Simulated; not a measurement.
Adsorption energy and surface dipole of O2 on the 1x1 (10-10) surface of wurtzite GaN (cut with top plane Ga + N), one in a 2x1 cell, started at the site 'top N', worked from the runs' numbers; total energies count from the potentials' own zero.

Host crystal: wurtzite GaN, with a band gap (PBE, scalar-relativistic without spin-orbit coupling).

Method: PBE with D3(BJ) dispersion (plane waves to 420 eV, PAW).

Slab: 34 atoms, 9.3 Å thick at the start under the adsorbate (thin: gaps and levels are the slab's own); k 3x4x1, smearing 0.01 eV, dipole-corrected; 16 atoms held, the rest relaxed; no symmetry held; spin-polarised from one start with parallel moments (other orders not tried), ending with 2.0 μB a cell; orders that need a larger cell were not tried, no spin-orbit, no U. The slab with the adsorbate shows no gap over 0.04 eV on its mesh. At the end the O2 is bonded to 2 Ga. In D3-corrected PBE it is, or lies within 0.03 eV of, the lowest of the starts that converged.

| quantity | value |
|---|---|
| slab with the adsorbate | -67816.922 eV |
| clean slab, same cell and mesh | -66686.574 eV |
| reference, O2(g) | -1129.944 eV |
| area of the cell | 33.75 Å² |
| change of the step from the bottom to the top vacuum level | 0.863 eV |

**Question.** What is the adsorption energy against this reference?

**Answer.** E(slab + adsorbate) − E(slab) − E(reference) = -0.40 eV, so in this state the adsorbate is more stable than in the reference, at a coverage of 2.96 a nm².

**Question.** What dipole does adsorption add to the slab along the outward normal (Helmholtz relation, ε₀ = 0.005526 e/(V·Å))?

**Answer.** p = −ε₀·A·ΔV = -0.161 e·Å = -0.77 D; its negative end points to the vacuum, which raises the vacuum level.
